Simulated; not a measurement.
**Relaxation of the atoms of MgGeN2 (Pna2_1, 16 atoms in the cell) at several settings**

```xyz
16
Lattice="5.4014 0.0000 0.0000 0.0000 6.4893 0.0000 0.0000 0.0000 5.0808" Properties=species:S:1:pos:R:3 pbc="T T T"
Mg     3.1615     5.6914     5.0792
Mg     2.2400     0.7979     2.5388
Mg     4.9407     2.4467     2.5388
Mg     0.4607     4.0426     5.0792
Ge     0.3969     0.8165     0.0385
Ge     5.0045     5.6728     2.5789
Ge     2.3038     4.0611     2.5789
Ge     3.0976     2.4282     0.0385
N      3.2446     5.5558     2.0610
N      2.1568     0.9336     4.6014
N      4.8576     2.3111     4.6014
N      0.5439     4.1782     2.0610
N      3.0233     2.5520     1.8652
N      2.3781     3.9373     4.4055
N      5.0789     5.7966     4.4055
N      0.3226     0.6927     1.8652
```

Base: PBE, PAW files. Its settings: basis.ecutwfc = 420 eV; kpoints.mp_grid.grid = 3 3 3; hamiltonian.xc = pbe; hamiltonian.pseudopotentials = {kind: paw} (the program's default PAW files); scf.occupations.method = gaussian; scf.occupations.width = 0.01 eV. Starting volume 11.13 Å³ per atom.

Each line gives the change from the base single point and the result:

- atoms moved at random; relax: default → atoms; relax.f_tol: default → 0.1 eV/Å: pressure 14.49 GPa; largest force (vector length) 0.023 eV/Å; relaxation steps 4; free energy against the base single point -3.9 meV/atom.
- atoms moved at random; relax: default → atoms; relax.f_tol: default → 0.005 eV/Å: pressure 14.49 GPa; largest force (vector length) 0.006 eV/Å; relaxation steps 5; free energy against the base single point -3.9 meV/atom.
- atoms moved at random; relax: default → atoms; relax.f_tol: default → 0.03 eV/Å: pressure 14.49 GPa; largest force (vector length) 0.023 eV/Å; relaxation steps 4; free energy against the base single point -3.9 meV/atom.

The starting cell comes from a database of computed structures (which also holds hypothetical and non-ambient phases and stackings), without a prior relaxation at this level. Its lattice was rescaled by a random factor within 2.5 % of one. The program's pressure includes its estimate of the finite-basis (Pulay) stress.

Keys are those of the program.
